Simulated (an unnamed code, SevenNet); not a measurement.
## Volume per atom of Ca(OH)2 (P-3m1, No. 164) at several levels of theory

No measured value is used here.

```
level (code)              value (Å³/atom)
------------------------  ---------------
SevenNet-0 (SevenNet)               11.30
SevenNet-l3i5 (SevenNet)       (withheld)
LDA (unnamed code)                         9.79
PBE (unnamed code)                   (withheld)
PBEsol (unnamed code)                (withheld)
PBE-D3(BJ) (unnamed code)                 10.64
PBE-D4 (unnamed code)                     10.81
rVV10 (unnamed code)                      10.78
HSE06 (unnamed code)                      11.18
```

Complete the blanks.


- SevenNet-l3i5 (SevenNet), value (Å³/atom): 11.27
- PBE (unnamed code), value (Å³/atom): 11.38
- PBEsol (unnamed code), value (Å³/atom): 10.47

SevenNet-0, SevenNet-l3i5, LDA, PBE, PBEsol, PBE-D3(BJ), PBE-D4, rVV10, HSE06: the relaxation could not lower the start's symmetry, so the cell can be a saddle point above a distorted one. Cutoffs and k meshes differ between the levels. The unnamed code's density-functional and Hartree–Fock values are scalar-relativistic unless marked +SOC, with PAW data made under PBE.

Machine-learned potentials (SevenNet-0, SevenNet-l3i5) are trained on DFT data, which may include these solids.
